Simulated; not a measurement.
Band offsets of CdO less CaO at a (001) junction, both in the rock salt type on the lattice of CaO strained by +3 %, plain interfaces, from a 6/6 superlattice relaxed at PBE. Every level ran on that geometry; hybrids on coarser meshes.

Levels used, each named beside its values: PBE (plane waves to 420 eV, PAW); HSE06 (plane waves to 420 eV, PAW); HSE06 with spin-orbit coupling (plane waves to 420 eV, PAW). Geometries and values that name no level are of the first. Values not marked SOC have no spin–orbit coupling; PBE gaps are too small against experiment. Its k-point mesh 9×9×1, Fermi–Dirac width 0.01 eV. HSE06 ran on meshes of its own (6×6×4, 5×5×1, 5×5×4); its edges and gaps are taken over the mesh and over extra points off it, mostly where PBE has its edges.

```tsv
level	valence offset (eV)	conduction offset (eV)	alignment
HSE06	+0.76	-3.86	type I
HSE06+SOC	+0.76	-3.85	type I
```

Task: Why is there no PBE row?

Result: PBE closes the gap, or all but closes it, in a layer or in the superlattice, so band counts don't tell its edges and its line-up can't be trusted.
